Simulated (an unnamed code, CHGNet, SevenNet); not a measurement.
## Mo₂N (I4₁/amd, No. 141, 6 atoms in the cell; start mp-27953): properties by level of theory

```json
[
 {"level (code)": "CHGNet 0.3.0", "lattice constant a (Å)": "4.316", "c axis length (Å)": "7.861"},
 {"level (code)": "SevenNet-0", "lattice constant a (Å)": "4.248", "c axis length (Å)": "[?]"},
 {"level (code)": "r²SCAN (unnamed code)", "lattice constant a (Å)": "[?]", "c axis length (Å)": "7.926"},
 {"level (code)": "r²SCAN+rVV10 (unnamed code)", "lattice constant a (Å)": "4.247", "c axis length (Å)": "[?]"}
]
```

Q: Some entries are withheld; supply them.

A: 
- SevenNet-0, c axis length (Å): 8.177
- r²SCAN (unnamed code), lattice constant a (Å): 4.255
- r²SCAN+rVV10 (unnamed code), c axis length (Å): 7.906

Caveats: the relaxation could not lower the start's symmetry, so the cell can be a saddle point above a distorted one (CHGNet 0.3.0, SevenNet-0, r²SCAN, r²SCAN+rVV10). The unnamed code's density-functional and Hartree–Fock values are scalar-relativistic unless marked +SOC, with PAW data made under PBE.

The crystal itself was run without spin with r²SCAN, r²SCAN+rVV10; a magnetic state was not tried in these runs.

Static lattice: no zero-point or thermal effects.

A start named mp-… is a Materials Project structure, which need not be a measured phase.
